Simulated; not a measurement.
Starting structure for the (113) surface of germanium, 1 pair of surface atoms bonded, Si on one of 4 atoms under the surface, no caps (bottom of the slab: built like the top, H on every dangling bond, free).

```xyz
32
Lattice="8.1459 0.0000 0.0000 2.0365 6.7542 0.0000 0.0000 0.0000 29.0000" Properties=species:S:1:pos:R:3 pbc="T T T"
Ge     0.7885     0.0000     9.6476
Ge     3.2845     0.0000     9.6476
Ge     4.0729     2.4561    10.0818
Ge     8.1459     2.4561    10.0818
Ge     2.0365     3.0701    11.3843
Ge     6.1094     3.0701    11.3843
Ge     6.1094     5.5262    11.8185
Ge     2.0365     5.5262    11.8185
Ge     4.0729     6.1402    13.1210
Ge     8.1459     6.1402    13.1210
Ge     6.1094     1.8421    13.5552
Ge     2.0365     1.8421    13.5552
Ge     4.0729     2.4561    14.8577
Ge     8.1459     2.4561    14.8577
Ge     8.1459     4.9121    15.2919
Ge     4.0729     4.9121    15.2919
Ge     6.1094     5.5262    16.5944
Ge     2.0365     5.5262    16.5944
Ge     8.1459     1.2280    17.0286
Ge     4.0729     1.2280    17.0286
Si     6.1094     1.8421    18.3311
Ge     2.0365     1.8421    18.3311
Ge     2.0365     4.2981    18.7653
Ge     6.1094     4.2981    18.7653
Ge     8.1459     4.9121    20.0678
Ge     4.0729     4.9121    20.0678
Ge     1.2480     0.6140    20.8020
Ge     6.8979     0.6140    20.2020
H      2.3820     6.3451     8.1980
H      5.7638     6.3451     8.1980
H      4.0729     3.2291     8.7153
H      8.1459     3.2291     8.7153
```

All values below come from PBE (plane waves to 420 eV, PAW).

Model: 32-atom slab, 12.6 Å thick at the start with caps and adatoms (thin: gaps and levels are the slab's own), 4x4x1 mesh, Fermi-Dirac 0.025 eV, dipole correction, 4 atoms held, the rest relaxed; no symmetry held; no spin, no spin-orbit, no U. Held atoms (counted from 1): 13, 14, 15, 16.

Q: Which atoms move most when this structure relaxes, how far, and what energy is gained?

A: the energy falls by 1.49 eV. In PBE it lies 0.05 eV a 1x1 cell over the lowest computed structure of the same composition (1 pair of surface atoms bonded, Si on one of 4 atoms of the third shell, no caps). Moves over a fifth of the largest (Å, atoms counted from 1):

```json
[
 {"atom": "Ge26", "Δx": "-0.03", "Δy": "0.35", "Δz": "-0.50"},
 {"atom": "Ge28", "Δx": "0.16", "Δy": "-0.41", "Δz": "-0.33"},
 {"atom": "Ge25", "Δx": "0.08", "Δy": "-0.20", "Δz": "0.39"},
 {"atom": "H29", "Δx": "-0.14", "Δy": "-0.13", "Δz": "0.30"},
 {"atom": "H30", "Δx": "0.06", "Δy": "-0.13", "Δz": "0.24"},
 {"atom": "Ge27", "Δx": "0.12", "Δy": "0.06", "Δz": "-0.22"},
 {"atom": "Ge1", "Δx": "-0.03", "Δy": "0.08", "Δz": "0.17"},
 {"atom": "Ge24", "Δx": "0.16", "Δy": "0.03", "Δz": "0.09"},
 {"atom": "Ge2", "Δx": "0.01", "Δy": "0.04", "Δz": "0.14"},
 {"atom": "Ge23", "Δx": "-0.08", "Δy": "-0.10", "Δz": "0.02"},
 {"atom": "H31", "Δx": "-0.09", "Δy": "-0.09", "Δz": "0.03"},
 {"atom": "Ge5", "Δx": "0.02", "Δy": "0.10", "Δz": "0.06"},
 {"atom": "Ge22", "Δx": "-0.04", "Δy": "-0.12", "Δz": "0.00"}
]
```

Path of the relaxation:

| step | E − E_final (eV) | largest force component (eV/Å) |
|---|---|---|
| 1 | 1.487 | 1.133 |
| 2 | 0.663 | 0.663 |
| 3 | 0.341 | 0.490 |
| 4 | 0.102 | 0.381 |
| 5 | 0.023 | 0.208 |
| 6 | 0.005 | 0.069 |
| 8 | 0.000 | 0.010 |
